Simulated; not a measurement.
Band offsets of GaAs less AlP at a (001) junction, both in the zinc blende type on the lattice of AlP, plain interfaces, from a 6/6 superlattice relaxed at PBE. Every level ran on that geometry; hybrids on coarser meshes.

Methods: PBE (plane waves to 420 eV, PAW); HSE06 (plane waves to 420 eV, PAW); HSE06 with spin-orbit coupling (plane waves to 420 eV, PAW). Geometries and values that name no level are of the first. Values not marked SOC have no spin–orbit coupling; PBE gaps are too small against experiment. Its k-point mesh 8×8×1, Fermi–Dirac width 0.01 eV. HSE06 ran on meshes of its own (5×5×4, 4×4×1, 4×4×3); its edges and gaps are taken over the mesh and over extra points off it, mostly where PBE has its edges.

| level | valence offset (eV) | conduction offset (eV) | alignment |
|---|---|---|---|
| PBE | +1.05 | -0.25 | – |
| HSE06 edges, PBE line-up | [?] | [?] | – |
| HSE06 | [?] | [?] | – |
| HSE06+SOC | [?] | [?] | – |

Fill in the missing entries.


- HSE06 edges, PBE line-up, valence offset (eV): +1.13
- HSE06 edges, PBE line-up, conduction offset (eV): +0.04
- HSE06, valence offset (eV): +1.18
- HSE06, conduction offset (eV): +0.09
- HSE06+SOC, valence offset (eV): +1.28
- HSE06+SOC, conduction offset (eV): +0.11

Against the last row, PBE's valence offset differs by -0.23 eV and its conduction offset by -0.36 eV (PBE less that row).
